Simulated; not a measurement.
MoSe₂ (P6₃/mmc, No. 194; start mp-1018807), in the 2Ha stacking of NbSe₂ with Mo above Mo, not the usual 2H-MoSe₂ with Mo above Se: properties by level of theory

```
level (code)         lattice constant a (Å)  lattice parameter c (Å)
-------------------  ----------------------  -----------------------
LDA                     (withheld)               (withheld)
PBE                          3.320               (withheld)
PBEsol                       3.272                   13.581
PBE-D3(BJ)                   3.285               (withheld)
PBE-D4                       3.288                   12.911
```

Q: What belongs in the gaps?

A: 
- LDA, lattice constant a (Å): 3.254
- LDA, lattice parameter c (Å): 12.950
- PBE, lattice parameter c (Å): 15.614
- PBE-D3(BJ), lattice parameter c (Å): 12.823

Caveats: the relaxation could not lower the start's symmetry, so the cell can be a saddle point above a distorted one (LDA, PBE, PBEsol, PBE-D3(BJ), PBE-D4). The program's density-functional and Hartree–Fock values are scalar-relativistic unless marked +SOC, with PAW data made under PBE.

The computed numbers hold no vibrational or temperature effects.

A start named mp-… is a Materials Project structure, which can be a computed phase never made.
